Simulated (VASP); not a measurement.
BN: energy against the displacement of an atom

BN (zinc blende, F-43m, 5.753 Å³/atom and stress up to 0.30 GPa in the relaxed cell, cube axes along x, y and z) under a displacement u of the N atom at (0.896, 0.896, 0.896) Å, one of 2 in the cell, and of all its periodic images, along (1, 1, 1). LDA in VASP (plane waves, PAW), 600 eV, 14×14×14 Γ-centred mesh, Gaussian smearing 0.05 eV; the cell and the other atoms are held.

Here u stands for displacement and y for E less E0.

```
displacement (Å)  E less E0 (meV/cell)
----------------  --------------------
-0.070                            69.5
-0.040                            21.7
-0.020                             5.3
0.000                              0.0
0.020                              5.0
0.040                             19.2
0.070                             55.9
0.180                                ?
```

**Question.** Using a parabola, estimate the missing y at u = 0.180 from the other rows, showing the fit.

**Answer.** Least squares gives y = 0.01 - 76.67·u + 12792.8·u². Residuals (row less fit): 1.44, -1.85, -1.36, -0.01, 1.41, 1.79, -1.43; standard error 1.91 (degrees of freedom: 4). Twice the quadratic coefficient is the force constant of this zone-centre displacement, 25.6 ± 0.7 eV/Å². At the withheld row, y = 0.01 - 76.67 × 0.18 + 12792.8 × 0.18² = 400.70 meV/cell. The calculation gives 301.7 meV/cell, 99.00 meV/cell below the prediction (32.8 % of the range of y in the table). The row lies outside the fitted rows, so this is an extrapolation. From the scatter of the fitted rows alone, a prediction at this place has a standard error of 11.87 meV/cell, so the miss is 8.3 times that.

A polynomial of degree 3 through the 12 other runs of the series gives 299.2 there, so most of the miss is curvature that the fit leaves out. Rows are the converged runs of the series near zero and its far end, less any whose ions stayed unrelaxed beside relaxed ones; series whose fitted rows scatter by over a few per cent of the range, as at a crossing or softening among them, aren't shown in this form. Most that stay on the fit to the last digits aren't either.
